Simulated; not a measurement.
Consider a periodic stack without vacuum, 4H silicon carbide (0 0 1) on wurtzite AlN (0 0 1) (film strained to the substrate, started from cuts of the bulks and a machine-learned relaxation; slabs Al6N6 and Si8C8, which can lie off the formulas): substrate slab Al6N6, film Si8C8, surface cells [[0, 1], [-1, 0]] and [[0, 1], [-1, 0]], film strained by +1.2 and +1.2 %, outermost planes Al/N and Si/C as cut, which need not be the usual terminations and can put a slab off its formula. Its relaxed structure:

```
CELL_PARAMETERS angstrom
      3.13025     0.00002    -0.00035
      1.56512     2.71078     0.03343
     -0.00030    -0.43637    35.28703
ATOMIC_POSITIONS crystal
  Al 0.39263 0.35776 0.01322
  Al 0.72579 0.69119 0.08381
  N  0.39254 0.35783 0.06847
  N  0.72582 0.69120 0.13898
  Al 0.39246 0.35783 0.15435
  Al 0.72586 0.69108 0.22488
  N  0.39247 0.35785 0.20951
  N  0.72593 0.69104 0.28006
  Al 0.39265 0.35765 0.29547
  Al 0.72616 0.69083 0.36580
  N  0.39279 0.35756 0.35070
  N  0.72656 0.69062 0.42234
  Si 0.05945 0.02422 0.43942
  Si 0.05882 0.02473 0.58120
  Si 0.39277 0.35780 0.50959
  Si 0.72548 0.69137 0.65284
  C  0.05937 0.02450 0.49156
  C  0.05872 0.02474 0.63447
  C  0.39218 0.35804 0.56304
  C  0.72563 0.69125 0.70631
  Si 0.05899 0.02460 0.72446
  Si 0.05918 0.02448 0.86775
  Si 0.39245 0.35786 0.79608
  Si 0.72592 0.69109 0.93979
  C  0.05916 0.02447 0.77773
  C  0.05931 0.02440 0.92102
  C  0.39256 0.35778 0.84956
  C  0.72592 0.69110 0.99213
```

The structure was prepared with a machine-learned potential and then relaxed with PBE. It is one local minimum, with the in-plane cell held and forces under 0.04 eV/Å; the film can end far from its bulk form.

Computed with PBE (plane waves to 420 eV, PAW). No spin–orbit coupling; the runs are not spin-polarised; PBE gaps are too small against experiment. Its k-point mesh 8×8×1, Fermi–Dirac width 0.05 eV.

Task: Read the geometry of the two interfaces off the relaxed structure above.

Result: 
```
Quantity                                                                                                         Result
-------------------------------------------------------------------------------  --------------------------------------
interface area                                                                                                   8.5 Å²
period                                                                                                          35.29 Å
heights between the nearest atoms of the two slabs at the two interfaces                                0.60 and 0.74 Å
Al–C contacts across the interfaces within 1.22 times the sum of covalent radii                          3, mean 1.95 Å
N–Si contacts across the interfaces within 1.22 times the sum of covalent radii                          3, mean 1.91 Å
two interfaces                                                                   unlike, so that offsets are their mean
```
